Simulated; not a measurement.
Take CrCl2 in the rutile structure (space group P4_2/mnm, No. 136; a = 6.0121 Å, c = 3.5267 Å; ferromagnetic; a cell from a computed database, its experimental status unchecked) as the base.

Calculations: PBEsol, PAW, 420 eV (without spin-orbit coupling).

Base values:

```
Item                Value
---------------  --------
Band gap             zero
Volume per atom  21.25 Å³
```

Perturbation: Bi takes the place of Cr on all its sites, then cell and atoms are relaxed.

Q: Predict the new band gap.

A: The band gap is still zero.

Q: Estimate the effect on the volume per atom.

A: The volume per atom grows by 8.557 Å³, from 21.25 Å³ to 29.80 Å³.

Whether these cells are dynamically stable was not tested. As relaxed here, BiCl2 is a hypothetical phase, not in the database extracts checked. No Hubbard U is applied and the magnetic state is the run's own (CrCl2 ferromagnetic); small cells can't hold the antiferromagnetic order that many such compounds have, so gaps and moments can be off. Real CrCl2 is an orthorhombic (Pnnm), Jahn-Teller-distorted antiferromagnetic insulator. The base started in Pnnm and relaxed to P4_2/mnm at this level, so its tetragonal cell and zero gap belong to ferromagnetic PBEsol without a U, not to the real compound. Spin-polarised in the final run: base; the other runs are not. BiCl2 changed shape or symmetry markedly on relaxing and may have left the parent's structure type.
